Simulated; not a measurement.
System: cubic perovskite BaZrO3. Method: HSE06 (PAW).

Settings: plane-wave cutoff 460 eV, 6×6×6 k mesh, Fermi–Dirac smearing 0.01 eV, scalar-relativistic PAW data made under PBE.

Pressure at four volumes; x = ln(V/14.686 Å³). One pressure is withheld.

```tsv
V (Å³/atom)	x	P (GPa)
13.997	-0.0481	?
14.366	-0.0220	4.41
14.686	0.0000	0.54
15.471	0.0521	-7.25
```

**Question.** Pass a parabola P(x) through the three rows shown, estimate the bulk modulus and its pressure derivative near zero pressure, and predict the withheld pressure.

**Answer.** Slopes between the rows: (0.54 − (4.41))/(0.0000 − (-0.0220)) = -175.91 and (-7.25 − (0.54))/(0.0521 − (0.0000)) = -149.52 GPa. Their difference over the span 0.0741 is c = 26.39/0.0741 = 356.1 GPa, so P(x) = 4.41 + (-175.91)(x − (-0.0220)) + 356.1 (x − (-0.0220))(x − (0.0000)). At the middle row B = −dP/dx = −[-175.91 + 356.1 × 0.0220] = 168.1 GPa, and B′ = dB/dP = 2c/B = 4.2. At x = -0.0481 the parabola gives 9.45 GPa; the run gives 9.45 GPa. The Birch–Murnaghan fit to the energies at all volumes has B0 = 165 GPa and B′ = 4.4.

Measured, for comparison: bulk modulus 189 GPa (temperature not stated, no zero-point or thermal correction; as tabulated in Sepliarsky et al. (2023), arXiv:2212.03924). Computed less measured: bulk modulus -13 %.

Note: every volume is a single point with the ideal cubic symmetry held, so the cell can be a saddle point above a distorted one.

Spin–orbit coupling is not included.

The program is a quantum-chemistry and plane-wave code.
